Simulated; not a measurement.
F on the 1x1 (001) surface of C54 TiSi2 (cut with top plane 2 Si + Ti), one in a 1x1 cell, energies for each (19.9 Å²). Energies are against ½ F2(g), without zero-point or thermal terms; each row is named by its start (#2, #3: further inequivalent places of a kind).

Host crystal: C54 TiSi2, a metal or without a clear band gap (PBE).

Method: PBE (plane waves to 420 eV, PAW).

Slab: 13 atoms, 6.4 Å thick at the start under the adsorbate (thin: gaps and levels are the slab's own); k 8x8x1, smearing 0.1 eV, dipole-corrected; 6 atoms held, the rest relaxed; each run with such symmetry as its start has; no spin, no spin-orbit, no U, no dispersion correction.

A negative adsorption energy means that the adsorbate is more stable on the surface than in its reference. Starts that drift may end in the same place. Heights count from the host atoms within 0.3 Å of the top one.

| starting site | E_ads (eV) | height (Å) | nearest host atom (Å) | bonded to | Δ work function (eV) | lateral drift (Å) |
|---|---|---|---|---|---|---|
| top Si | (withheld) | 1.72 | Si 1.69 | Si | 1.26 | 0.6 |
| top Ti | -4.41 | 1.97 | Ti 1.79 | Ti | 2.27 | 0.0 |
| hollow Si-Si-Ti | -4.41 | 1.97 | Ti 1.79 | Ti | 2.27 | 1.7 |
| hollow Si-Si-Ti #2 | -4.41 | 1.97 | Ti 1.79 | Ti | 2.27 | 1.6 |
| bridge Si-Si (span 3.0 Å) (F held on the bridge by symmetry) | -3.37 | 1.52 | Si 2.14 | two Si (long bonds) | 1.06 | 0.0 |

Q: Fill in the missing entries.

A: 
- top Si, E_ads (eV): -3.94
